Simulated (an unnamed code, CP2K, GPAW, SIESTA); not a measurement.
# Code comparison for SrC2 (C2/c, 6 atoms in the cell)

Band-structure calculation.

```
SrC2
1.0
    3.52913    -2.21584     0.00000
    3.52913     2.21584     0.00000
   -2.38547     0.00000     7.41439
Sr C
2 4
Direct
  0.17883   0.82117   0.75000
  0.82117   0.17883   0.25000
  0.42227   0.12839   0.55761
  0.57773   0.87161   0.44239
  0.87161   0.57773   0.94239
  0.12839   0.42227   0.05761
```

Shared settings, as the unnamed code writes them: kpoints.mp_grid.grid = 6 6 3; scf.occupations.method = fixed. Potentials and cutoffs stand in the table.

| code | model | gap along the path (eV) | smallest direct gap (eV) | cutoff |
|---|---|---|---|---|
| unnamed code | LDA (PW92), PAW files made with PBE | 2.25 | 2.40 | default |
| CP2K | LDA (Pade form), GPW, DZVP-MOLOPT-SR-GTH basis, GTH-PADE potentials (GTH_POTENTIALS) | 2.04 | 2.44 | grid 500 Ry |
| SIESTA | LDA PW92, numerical atomic orbitals DZP, PseudoDojo LDA standard norm-conserving potentials (rewritten from UPF to PSML) | 3.06 | 3.59 | grid 400 Ry |
| GPAW | LDA (Perdew-Wang 92), GPAW PAW datasets LDA (gpaw-data 1.0.1) | 2.09 | 2.42 | 950 eV |

The spread over the programs that give each value: gap along the path within 1.02 eV; smallest direct gap within 1.19 eV. Most of it comes from SIESTA, whose gaps lie well above those of the other three.

The paths differ: the unnamed code's ran only through Γ–Y–F–L–I, while those of CP2K and GPAW went on through further segments. On its 6 × 6 × 3 mesh the unnamed code finds a smaller gap of 2.09 eV, so its 2.25 eV reflects the shorter path and not a difference between the programs.

CP2K and SIESTA use small atom-centred bases, whose incompleteness enters pressures, forces and empty levels differently from a plane-wave cutoff. SIESTA's large gaps are likely a sign of this and shouldn't be read as the LDA gap.

The starting cell comes from a database of computed structures (which also holds hypothetical and non-ambient phases and stackings), without a prior relaxation at this level.

Left out of this page: Quantum ESPRESSO (not drawn, or without a comparable value); ABINIT (with a known weakness of the program).

Keys are those of the unnamed code.
